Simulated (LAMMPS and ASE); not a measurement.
Interatomic potentials scored against PBE on 6 thermal frames of a melt or glass made from Ga (alpha), 32 atoms, from CHGNet MD at 330 K and 0 GPa (started from the melt; by its diffusion the run was liquid).

Reference: DFT, PBE, plane waves, the unnamed code's default PAW set, run with the unnamed code at one k-point, whose own sampling error enters the misses (most for metals); rms force 0.48 eV/Å, static pressure 0.6 GPa, which carries the basis error of a finite cutoff. Potentials ran in LAMMPS and ASE. The frames were drawn by CHGNet 0.3.0, which favours it. The MPtrj networks were trained on PBE and PBE+U, and their training set holds relaxations of crystals, many of these compositions among them. Potentials trained on another functional, or fitted to measurement, also carry the gap between that and the reference.

- GaN.tersoff: classical MD, LAMMPS pair style tersoff, file GaN.tersoff (outside the ground it was made for)
- fitted Lennard-Jones: Lennard-Jones 12-6 pair potential, with sigma and epsilon fitted to these very forces
- CHGNet r2SCAN: CHGNet transfer-learned on r2SCAN data
- GaN.sw: classical MD, LAMMPS pair style sw, file GaN.sw (outside the ground it was made for)
- SevenNet-0: SevenNet-0, trained on MPtrj
- SevenNet-l3i5: SevenNet-l3i5, trained on MPtrj
- CHGNet 0.3.0: CHGNet 0.3.0, trained on MPtrj (PBE and PBE+U)
- bond-order GaAs.bop.table: classical MD, LAMMPS pair style bop, file GaAs.bop.table (outside the ground it was made for)

Question: Order GaN.tersoff, fitted Lennard-Jones, CHGNet r2SCAN, GaN.sw, SevenNet-0 by force error, lowest first.

Answer: SevenNet-0 (0.18 eV/Å), fitted Lennard-Jones (0.20 eV/Å), CHGNet r2SCAN (0.48 eV/Å), GaN.sw (0.90 eV/Å), GaN.tersoff (2.0 eV/Å). The first two are nearly tied, and with forces from one k-point in a metal their order isn't settled.
